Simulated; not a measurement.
Starting structure for S on the (0001) surface of wurtzite GaN (2x2 N adatom at H3; a constructed slab, bottom: 3 H on 4 bottom sites), one in a cell of 36 Å², started at the site 'over Ga at depth 1.1 Å #2'.

Host crystal: wurtzite GaN, with a band gap (PBE, scalar-relativistic without spin-orbit coupling).

```xyz
45
Lattice="6.4370 0.0000 0.0000 -3.2185 5.5746 0.0000 0.0000 0.0000 32.5000" Properties=species:S:1:pos:R:3 pbc="T T T"
N      1.6121     0.9275    10.8285
N      4.8248     0.9275    10.8292
N     -0.0001     3.7197    10.8292
N      3.2187     3.7163    10.7556
Ga     0.0002     1.8580    11.4554
Ga     3.2182     1.9408    11.4180
Ga    -1.6810     4.6044    11.4180
Ga     1.6810     4.6040    11.4154
N      0.0000     1.8582    13.3981
N      3.2185     1.8582    13.3981
N     -1.6092     4.6455    13.3981
N      1.6092     4.6455    13.3981
Ga     1.6092     0.9291    14.0444
Ga     4.8277     0.9291    14.0444
Ga     0.0000     3.7164    14.0444
Ga     3.2185     3.7164    14.0444
N      1.6071     0.9303    16.0008
N      4.8298     0.9392    16.0161
N     -0.0077     3.7095    16.0161
N      3.2262     3.7119    16.0180
Ga     0.0161     1.8489    16.6822
Ga     3.2025     1.8494    16.6765
Ga    -1.6096     4.6637    16.6765
Ga     1.6094     4.6454    16.6389
N      0.0318     1.8398    18.6561
N      3.1861     1.8395    18.6527
N     -1.6092     4.6829    18.6527
N      1.6085     4.6459    18.5868
Ga     1.6093     0.9290    19.4998
Ga     4.8269     0.9419    19.2295
Ga    -0.0115     3.7107    19.2295
Ga     3.2293     3.7101    19.2277
N      1.6089     0.9293    21.6560
N      4.8272     0.9053    21.1726
N      0.0204     3.7287    21.1726
N      3.1979     3.7283    21.1712
Ga    -0.1821     1.9633    22.0922
Ga     3.3997     1.9632    22.0922
Ga    -1.6096     4.4360    22.0922
Ga     1.6094     4.6454    21.4523
H      1.5963     0.9365     9.8026
H      4.8405     0.9369     9.8033
H     -0.0004     3.7014     9.8033
N     -1.6099     2.7877    23.2309
S      3.3997     1.9632    24.4109
```

The numbers are results of PBE (plane waves to 420 eV, PAW), not measurements.

Slab: 45 atoms, 13.4 Å thick at the start with caps and adatoms under the adsorbate (thin: gaps and levels are the slab's own); k 4x4x1, smearing 0.01 eV, dipole-corrected; 23 atoms held, the rest relaxed; no symmetry held; spin-polarised, no spin-orbit, no U, no dispersion correction. Held atoms (counted from 1): 1, 2, 3, 4, 5, 6, 7, 8, 9, 10, 11, 12, 13, 14, 15, 16, 17, 18, 19, 20, 41, 42, 43.

Task: Which atoms move most when this structure relaxes, how far, and what energy is gained?

Result: the energy falls by 1.53 eV; the adsorbate paired with a surface N atom. The run ends with a moment of 0.0 μB a cell. At the end it is bonded to Ga + N. In PBE it is, or lies within 0.03 eV of, the lowest of the starts that converged. Moves over a fifth of the largest (Å, atoms counted from 1):

| atom | Δx | Δy | Δz |
|---|---|---|---|
| S45 | 0.58 | 0.34 | -0.28 |
| N44 | 0.52 | 0.30 | 0.15 |
| Ga38 | -0.25 | -0.14 | 0.00 |
| N33 | -0.10 | -0.06 | -0.16 |

Path of the relaxation:

```json
[
 {"step": "1", "E − E_final (eV)": "1.528"},
 {"step": "2", "E − E_final (eV)": "0.987"},
 {"step": "3", "E − E_final (eV)": "0.621"},
 {"step": "4", "E − E_final (eV)": "0.302"},
 {"step": "5", "E − E_final (eV)": "0.048"},
 {"step": "6", "E − E_final (eV)": "0.017"},
 {"step": "7", "E − E_final (eV)": "0.000"},
 {"step": "8", "E − E_final (eV)": "0.000"}
]
```
